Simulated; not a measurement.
## AlNi₃ in the Cu3Au type structure (space group Pm-3m, No. 221; weakly magnetic (sensitive to the mesh))

```cif
data_AlNi3
_chemical_formula_sum 'Al1 Ni3'
_space_group_name_H-M_alt 'Pm-3m'
_space_group_IT_number 221
_space_group_name_Hall '-P 4 2 3'
_cell_length_a 3.51916
_cell_length_b 3.51916
_cell_length_c 3.51916
_cell_angle_alpha 90.000
_cell_angle_beta 90.000
_cell_angle_gamma 90.000
loop_
_atom_site_label
_atom_site_type_symbol
_atom_site_symmetry_multiplicity
_atom_site_Wyckoff_symbol
_atom_site_fract_x
_atom_site_fract_y
_atom_site_fract_z
_atom_site_occupancy
Al1 Al 1 a 0.00000 0.00000 0.00000 1
Ni1 Ni 3 c 0.00000 0.50000 0.50000 1
```

Calculations: Kohn–Sham DFT with the PBEsol functional, run with PAW and 420 eV plane waves, spin-orbit coupling left out. k-mesh 13×13×13 (Γ-centred); smearing 0.05 eV (Fermi–Dirac).

```json
{
  "volume_per_atom": "10.90 Å³",
  "density": "7.74 g/cm³",
  "band_gap": "zero",
  "magnetic_state": "weakly magnetic (sensitive to the mesh)",
  "total_energy": "-4485.311 eV/atom (σ→0; compares only within this code and set-up)"
}
```

The magnetic state is the one reached from the starting moments; the real material's order can differ, and small cells can't hold many antiferromagnetic ones. Stability against distortions was not tested.
